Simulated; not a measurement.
Consider the following.

```
AlP
1.0
   -0.01989     2.72003     2.75768
    2.72003    -0.01989     2.75768
    2.70014     2.70014     0.00000
Al P
1 1
Direct
  0.00107   0.00107   0.99893
  0.74893   0.74893   0.75107
```

Computed with r2SCAN with spin-orbit coupling, rigid bands (plane waves, PAW). Condition of this run: uniaxial stress along [110] of 2 GPa (compression positive) (the target of the relaxation). Geometry: cell and atoms relaxed with r2SCAN, then loaded as said.

Question: Predict the electron conductivity mass (n e² τ/σ) at 300 K, by direction if it differs.

Answer: 0.38 (x), 0.38 (y), 0.27 (z) mₑ.

Question: What conductivity effective mass do dilute holes have at 300 K?

Answer: 0.45 (x), 0.45 (y), 0.68 (z) mₑ, from the diagonal elements of σ along the cubic axes. The equal x and y values hide a strong in-plane anisotropy: σ_xy is nearly as large as σ_xx, so holes are much lighter along the stress axis [110] than along [1-10].

Question: And the band gap?

Answer: 1.79 eV at this level; semilocal functionals usually fall short of the measured gap.

Rigid bands, one relaxation time for all states, no polarons.
